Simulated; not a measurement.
**How far PBE and r2SCAN part for Mg3Sb2, pressure 4.2 GPa**

Consider Mg3Sb2 (space group P-3m1, No. 164; a = 4.5959 Å, c = 7.2716 Å).

(Cell as relaxed with PBE.)

Levels (PAW): PBE (420 eV, spin-orbit coupling left out); r2SCAN (500 eV, no spin-orbit coupling).

Each level relaxes its own structure.

```tsv
base	PBE	r2SCAN
volume per atom	26.60 Å³	26.18 Å³
lattice parameter a	4.596 Å	4.567 Å
band gap	0.15 eV	0.61 eV
```

It is then changed as follows: a hydrostatic pressure of 4.2 GPa.

| quantity | PBE | r2SCAN |
|---|---|---|
| valence-band top at Γ (three highest levels, from the VBM) | 0.00, -0.47, -0.47 eV | 0.00, -0.50, -0.50 eV |
| band gap | 0.15 eV | 0.48 eV |
| c/a ratio | 1.575 | 1.579 |
| shift of the gap caused by the change | 0.00 eV | -0.13 eV |
| volume per atom | 24.46 Å³ | 24.22 Å³ |

PBE's band gap lies 0.33 eV below r2SCAN's; PBE's c/a ratio lies 0.004 below r2SCAN's; PBE's shift of the gap caused by the change lies 0.13 eV above r2SCAN's; PBE's volume per atom lies 0.24 Å³ above r2SCAN's (1.0 %). Neither level is exact; r2SCAN is the comparison here, not a measurement.

With Sb present, leaving out spin-orbit coupling can change the band edges. Load acts through the strain it causes; cell and atoms are relaxed under it. No phonon test of stability was made. A zero or small gap of Mg3Sb2 can be the functional's error rather than a property of the material.
